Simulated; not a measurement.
Take BeTe in the zinc blende structure (space group F-43m, No. 216; a = 5.664 Å) as the base.

The other end (x = 1) is BeSb in the zinc blende structure (space group F-43m, No. 216; a hypothetical phase, not in the database extracts checked): 22.29 Å³/atom, gap zero; this end may not be an ambient phase.

Calculations: Kohn–Sham DFT with the PBE functional, run with PAW and 420 eV plane waves, no SOC.

The change: a fraction x = 0.25 of the Te sites is given to Sb, ordered in a cell of 8 atoms (starting symmetry Cm) and fully relaxed.

Starting cell:

```xyz
8
Lattice="0.0000 -2.8274 -2.8274 -2.8274 -2.8274 5.6549 -5.6549 2.8274 -2.8274" Properties=species:S:1:pos:R:3 pbc="T T T"
Te    -4.2412    -1.4137     1.4137
Te    -7.0686    -1.4137    -1.4137
Te    -4.2412     1.4137    -1.4137
Sb    -1.4137    -1.4137    -1.4137
Be     0.0000     0.0000     0.0000
Be    -2.8274     0.0000    -2.8274
Be    -2.8274    -2.8274     0.0000
Be    -5.6549     0.0000     0.0000
```

Q: Estimate the effect on the mean first-shell distances and mixing energy.

A: The mean first-shell distances comes out as Te–Be 2.440 Å (end compound 2.452 Å), Sb–Be 2.476 Å (end compound 2.437 Å); the mixing energy amounts to +0.02 eV/atom (to 0.01 eV only: unlike meshes or grids) (against an end that may be hypothetical).

Each cell is one ordered arrangement of few atoms, which overstates ordering effects compared with a random alloy. Spin-orbit coupling, missing from the scalar runs, can matter with Te. No phonon test of stability was made. All final runs are without spin polarisation. An odd electron count without spin: Be4SbTe3 and BeSb.
